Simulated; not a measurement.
## (Si,Sn): Sn$_{3}$Si$_{5}$

A 16-atom cell of (Si,Sn) started in the diamond structure, site fractions Si 0.625, Sn 0.375, short-range order +0.33 in the first shell of the mixed sites (0 is random, a negative value favours unlike neighbours), space group C2/m at the end, an ordered arrangement that its symmetry holds.

The mixing enthalpy is taken against the end members in the diamond type, relaxed in the same cell and mesh.

Levels used, each named beside its values: PBE (plane waves to 420 eV, PAW); HSE06 (plane waves to 420 eV, PAW). Geometries and values that name no level are of the first. Spin–orbit coupling is left out. Its k-point mesh 4×4×4, Fermi–Dirac width 0.01 eV. HSE06 ran on meshes of its own (3×3×3); its edges and gaps are taken over the mesh and over extra points off it, mostly where PBE has its edges.

* **volume per atom**: 25.80 Å³
* **Si–Si bonds**: 2.482 Å on average, from 2.386 to 2.571 (15)
* **Si–Sn bonds**: 2.583 Å on average, from 2.557 to 2.603 (10)
* **Sn–Sn bonds**: 2.739 Å on average, from 2.731 to 2.760 (7)
* **mixing enthalpy per site of the mixed sublattice**: 218 meV
* **departure of the mean lattice parameter from Vegard's line**: under 0.15 %, inside the noise of the relaxations
* **PBE gap over the mesh and listed points off it**: closed or nearly so
* **HSE06 gap (3×3×3 mesh)**: 0.04 eV

```xyz
16
Lattice="0.0796 5.9188 5.9942 5.9557 0.1147 5.9557 5.9942 5.9188 0.0796" Properties=species:S:1:pos:R:3 pbc="T T T"
Sn     0.1843     0.0189     0.0157
Si     2.9200     2.8632    -0.0373
Si     2.9074    -0.0120     2.8979
Sn     6.0938     3.1017     3.1365
Si     0.0547     2.9556     3.0120
Sn     3.0526     5.9377     3.2211
Si     3.0273     3.1797     5.9846
Si     5.9347     5.9068     5.9442
Si     1.5741     1.5634     1.5837
Sn     4.3818     4.3684     1.4245
Sn     4.2972     1.5325     4.4658
Si     7.5556     4.6070     4.5983
Si     1.5338     4.2904     4.4911
Si     4.6205     7.4822     4.6110
Si     4.5064     4.5145     7.4637
Sn     7.5026     7.4513     7.3341
```
